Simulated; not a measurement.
Seebeck coefficient (μV/K, mean over directions) of n-type SiS2 (I-42d) against carrier density, PBEsol, rigid bands. Computed gap 2.90 eV; densities at which minority carriers matter at this gap, or further valleys turn the trend, are left out. Conductivity mass 0.51 mₑ (harmonic mean over directions), N_c = 9.8e18 cm⁻³ at 300 K.

```json
[
 {"electron density": "1e16 cm⁻³", "300 K": "-806", "500 K": "[?]"},
 {"electron density": "1e17 cm⁻³", "300 K": "[?]", "500 K": "-689"},
 {"electron density": "1e18 cm⁻³", "300 K": "-410", "500 K": "-491"},
 {"electron density": "3e18 cm⁻³", "300 K": "-317", "500 K": "-398"},
 {"electron density": "1e19 cm⁻³", "300 K": "-219", "500 K": "[?]"},
 {"electron density": "3e19 cm⁻³", "300 K": "-140", "500 K": "-215"},
 {"electron density": "1e20 cm⁻³", "300 K": "-83", "500 K": "-148"},
 {"electron density": "3e20 cm⁻³", "300 K": "-76", "500 K": "-117"},
 {"electron density": "1e21 cm⁻³", "300 K": "-48", "500 K": "-78"}
]
```

### Question
Some entries are withheld; supply them.

### Answer

- 1e16 cm⁻³, 500 K: -888
- 1e17 cm⁻³, 300 K: -607
- 1e19 cm⁻³, 500 K: -298

Rigid bands with a gap fixed in temperature, one relaxation time for all states, no polarons or phonon drag, and whether or not such doping can be reached. Spin-orbit coupling is left out.

Formula and space group known from diffraction (Crystallography Open Database), not checked to be the room-temperature form: SiS2 (I-42d).
